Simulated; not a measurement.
Consider a (110) superlattice of 3 layers of Ge and 15 of GaAs (both in the zinc blende type), in-plane lattice that of InP; the cell holds Ge6Ga15As15.

Computed with PBE (plane waves to 420 eV, PAW). Scalar-relativistic, without spin–orbit coupling; PBE gaps are too small against experiment. Its k-point mesh 7×5×1, Fermi–Dirac width 0.01 eV.

### Question
Predict its period and gap.

### Answer
```
Quantity                                                                                          Result
-----------------------------------------------------------------------  -------------------------------
period                                                                                           36.08 Å
in-plane lattice vector                                                                          4.215 Å
strain of bulk Ge held on this lattice, in plane and along the normal    +3.46 and +3.37 %, then -1.22 %
strain of bulk GaAs held on this lattice, in plane and along the normal  +3.74 and +3.66 %, then -1.51 %
PBE gap of the superlattice over the mesh and listed points off it                         under 0.05 eV
```
